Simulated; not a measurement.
**Effect of uniaxial strain ε_zz = +1.80 % on CsPbCl3**

The parent structure is CsPbCl$_{3}$ in the cubic perovskite structure (space group Pm-3m, No. 221; a = 5.5209 Å). Axes: x, y, z lie along the cube axes.

It is then changed as follows: the cell is stretched by 1.80 % along z with no lateral relaxation; the atoms relax in the strained cell.

Calculations: LDA, no SOC. k-mesh 6×6×6 (Γ-centred); smearing 0.05 eV (Fermi–Dirac).

| quantity | base | changed | shift |
|---|---|---|---|
| volume per atom | 33.65 Å³ | 34.26 Å³ | +0.61 Å³ |
| space group | Pm-3m (No. 221) | P4/mmm (No. 123) | – |
| shortest interatomic distance | 2.760 Å | 2.760 Å | 0.000 Å |
| energy relative to the base (free energy F) | 0 meV/atom | +2.2 meV/atom | +2.2 meV/atom |
| band gap | 1.53 eV | 1.52 eV | -0.01 eV |
| gap character | – | direct at A | – |
| electron mass | – | 0.098 mₑ along z, 0.76 mₑ across (at A) | – |
| hole mass | 0.14 mₑ (at R) | 0.16 mₑ along z, 0.15 mₑ across (at A) | – |
| valley order (the lowest conduction-band minima on the path, energy above the VBM, named in the base's zone) | R along ⟨111⟩ 1.53 eV; Γ 2.75 eV | R along [111] 1.52 eV; Γ 2.84 eV | – |
| stress (xx, yy, zz, yz, xz, xy; compression positive) | – | (-0.15, -0.15, -1.15, 0.00, 0.00, 0.00) GPa | – |

Cost of the whole job for the changed cell (relaxation, final SCF and bands): roughly 60 core-seconds.

Spin-orbit coupling, left out here, strongly splits the Pb 6p states at the conduction-band edge: it would narrow the gap a lot and make the electron mass far less anisotropic. Effective masses come from finite differences of ±0.01 Å⁻¹. Stability against distortions was not tested. Many cubic perovskites are stable only at high temperature; tilts and polar distortions were not tested. This is not the structure that CsPbCl3 has at room temperature and ambient pressure. Labels are those of the standard path for the cell's own space group.
